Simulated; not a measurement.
A (7,0) AlN nanotube has 28 atoms in a period of 5.361 Å, a mean diameter of 7.11 Å, and lies 79 meV/atom over the flat sheet relaxed at the same level.

Computed with PBE (plane waves to 420 eV, PAW). Mesh 1×1×6. No spin polarisation. It repeats along c; a and b span vacuum. A hypothetical model, rolled from the flat sheet. Its atoms and period length were relaxed, but only within the starting symmetry and a single repeat unit, so it need not be a minimum against all distortions.

Task: Which bending rigidity of the sheet does this imply in the thin-plate picture?

Result: A plate bent to radius R stores D/(2R²) an area. The area an atom is π × 7.11 × 5.361/28 = 4.28 Å², so the stored energy is 0.079/4.28 = 0.0185 eV/Å². With R = 3.555 Å, D = 2R² × 0.0185 = 0.47 eV.
